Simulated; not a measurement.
What uniaxial strain ε_xx = −0.29 % does to GaAgS2

The reference is GaAgS2 in the chalcopyrite structure (space group I-42d, No. 122; a = 5.651 Å, c = 10.499 Å). Axes: x, y, z lie along a, b, c of the conventional cell.

It is then changed as follows: the cell is compressed by 0.29 % along x with no lateral relaxation, atoms relaxed at fixed cell.

Level of theory: PBEsol, PAW, 420 eV (no SOC). Settings: 8×8×8 k-points, 0.05 eV Fermi–Dirac smearing.

* **Volume per atom**: 20.90 Å³ (base 20.96 Å³)
* **Space group**: I2_12_12_1 (No. 24) (base I-42d (No. 122))
* **Shortest interatomic distance**: 2.287 Å (base 2.289 Å)
* **Energy relative to the base (free energy F)**: +0.1 meV/atom
* **Band gap**: 0.94 eV (base 0.93 eV)
* **Gap character**: direct at Γ (base direct at Γ)
* **Electron mass**: 0.12 mₑ along z, 0.14 mₑ across (at Γ) (base 0.12 mₑ along c, 0.14 mₑ across (at Γ))
* **Hole mass**: 0.15 mₑ along z, 1.1 mₑ across (at Γ) (base 0.14 mₑ along c, 1.1 mₑ across (at Γ))
* **Valence-band top at Γ (three highest levels, from the VBM)**: 0.00, -0.25, -0.26 eV (base 0.00, -0.26, -0.26 eV)
* **Stress (xx, yy, zz, yz, xz, xy; compression positive)**: (0.28, 0.19, 0.18, 0.00, 0.00, 0.00) GPa

Final structure:

```xyz
8
Lattice="-2.8175 2.8257 5.2494 2.8175 -2.8257 5.2494 2.8175 2.8257 -5.2494" Properties=species:S:1:pos:R:3 pbc="T T T"
Ag     0.0000     2.8257     2.6255
Ag     0.0000     0.0000    -0.0008
Ga     2.8175     0.0000     2.6241
Ga     0.0000     0.0000     5.2500
S      1.4087     1.5923    -1.3123
S      1.4087     1.2334     3.9370
S      4.0485     1.4128     1.3123
S     -1.2311     1.4128     6.5617
```

Masses are band curvatures over ±0.01 Å⁻¹ around the edge. No phonon test of stability was made. k-point labels follow each cell's own Brillouin zone.
